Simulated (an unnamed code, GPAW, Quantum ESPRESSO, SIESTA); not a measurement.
**NiH₂O₂ (P-3m1, 5 atoms in the cell) computed with different codes at matched settings**

Self-consistent single point.

```xyz
5
Lattice="3.1251 0.0000 0.0000 -1.5626 2.7064 0.0000 0.0000 0.0000 4.4734" Properties=species:S:1:pos:R:3 pbc="T T T"
Ni     0.0000     0.0000     0.0000
H      0.0000     1.8043     2.5010
H      1.5626     0.9021     1.9725
O      0.0000     1.8043     3.4675
O      1.5626     0.9021     1.0060
```
Moments meant for the start (each program seeds them in its own way; μB, in the order of the atoms Ni H H O O): 2.0 0.0 0.0 0.0 0.0.

All programs got the same cell, k-point mesh and kind of occupations, and the same starting moments (in the unnamed code's words: kpoints.mp_grid.grid = 6 6 4; magnetization.spin_polarized = true; scf.occupations.method = fermi_dirac; scf.occupations.width = 0.0015 Ry); potentials, basis and cutoffs are each program's usual ones.

```csv
code,model,pressure (GPa),largest force (eV/Å),gap on the mesh (eV),size of the net moment (μB/atom),k-points,cutoff
SIESTA,"GGA PBEsol, numerical atomic orbitals DZP, PseudoDojo PBEsol standard norm-conserving potentials (rewritten from UPF to PSML)",-2.36,1.314,1.036,0.40,89,grid 400 Ry
Quantum ESPRESSO,"PBEsol, GBRV 1.5 ultrasoft (PBESOL) pseudopotentials",0.76,1.344,0.911,0.40,24,50 Ry
unnamed code,"PBEsol, PAW files made with PBE",-1.30,0.814,1.003,0.40,24,30.9 Ry
GPAW,"PBEsol, GPAW PAW datasets PBEsol (made by gpaw-setup)",–,0.785,1.006,0.40,24,950 eV
```

Size of the force on each atom (eV/Å):

```
code                Ni1     H2     H3     O4     O5
----------------  -----  -----  -----  -----  -----
SIESTA            0.000  1.164  1.164  1.314  1.314
Quantum ESPRESSO  0.000  1.129  1.129  1.344  1.344
unnamed           0.000  0.582  0.582  0.814  0.814
GPAW              0.000  0.680  0.680  0.785  0.785
```

A dash marks a value that a program does not give, or that is left out as unsure.

Gaps are read on the mesh.

The spread over the programs that give each value: pressure within 3.12 GPa; largest force within 0.559 eV/Å; gap on the mesh within 0.125 eV; size of the net moment within 0.00 μB/atom.

The starting cell comes from a database of computed structures (which also holds hypothetical and non-ambient phases and stackings), without a prior relaxation at this level. On the unnamed code's run: With one magnetic atom in the cell only a parallel order is possible.

### Question
Why do the programs differ, and what cannot be compared?

### Answer
Differences of this kind can come from the potentials, where these differ, and from what each basis and cutoff leave unconverged. The valence holds different numbers of electrons (SIESTA 32, Quantum ESPRESSO 32, the unnamed code 32, GPAW 30). The zero of total energies and Fermi levels follows the potentials and each program's conventions, so they are not compared here. SIESTA uses small atom-centred bases, whose incompleteness enters pressures, forces and empty levels differently from a plane-wave cutoff. The unnamed code's pressure is given at a fixed set of plane waves, as the other plane-wave codes print theirs; with its correction for the finite basis it is -0.72 GPa (the shift of 0.58 GPa shows how far the cutoff is from converged). The unnamed code's smearing width was typed in Ry to four decimals, so it matches the others to a few per cent. The pressure of GPAW is left out: its cutoff lies under the one at which its stress was checked. The three pressures given lie well apart; basis, cutoff or potentials may be behind it, which these runs do not separate. The net moment is the same in all four programs, so nothing here points to different magnetic states. Site moments depend on each program's spheres or projections; the total moment of the cell does not. The programs reduce the same mesh by symmetry to different extents, which changes the work and not the result.

Left out of this page: ABINIT (with a known weakness of the program); FLEUR (failed or unconverged).

Keys are those of the unnamed code.
